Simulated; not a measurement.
This concerns the strain energy of Ge, cell A over cell B. The value is E(A) − E(B), in meV per atom.

A: Ge (Imma), 4 atoms in the cell, strained: lattice held at the given values, k-point mesh 5×7×8 on the run's own vectors.
```xyz
4
Lattice="5.8795 0.0000 0.0000 0.0000 4.1574 0.0000 0.0000 0.0000 3.8501" Properties=species:S:1:pos:R:3 pbc="T T T"
Ge     0.0320     0.0000     0.0000
Ge     1.4379     2.0787     0.0000
Ge     2.9717     2.0787     1.9250
Ge     4.3776     4.1574     1.9250
```

B: Ge (diamond, Fd-3m), 2 atoms in the cell, k-point mesh 10×10×10 on the run's own vectors.
```
CELL_PARAMETERS angstrom
      0.00000     2.88099     2.88099
      2.88099     0.00000     2.88099
      2.88099     2.88099     0.00000
ATOMIC_POSITIONS crystal
  Ge 0.50000 0.50000 0.50000
  Ge 0.75000 0.75000 0.75000
```

Plane-wave PAW calculations with the program, its PAW set soft_1, cutoff 420 eV, 500 eV for r2SCAN. The structures are at rest with PBE, within the held lattices; other levels are single points on them. HSE06 runs on coarser k-point meshes, mended by the PBE difference between the two meshes. Neutral cells; Fermi-Dirac smearing of at most 0.05 eV in the solids, energies taken to zero width. The lattices are those relaxed with PBE or held as stated, so at other levels the solids can be strained, which adds to the spread. A dispersion term (D3(BJ), or D4 for r2SCAN) was computed beside these levels and is taken off wherever the name lacks it. Space groups of crystals are read within 0.01 Å. Static lattices, no vibrational contributions.

**Question.** Predict the value from HSE06.

**Answer.** 33 meV/atom for A less B, so Ge (diamond, Fd-3m) (B) lies lower.

**Question.** How does the value move with the functional?

**Answer.** 
```json
[
 {"Level": "PBE", "value (meV/atom)": "31", "less HSE06": "-2"},
 {"Level": "r2SCAN", "value (meV/atom)": "29", "less HSE06": "-4"}
]
```

The levels shown span only 4 meV/atom, too little to tell them apart.
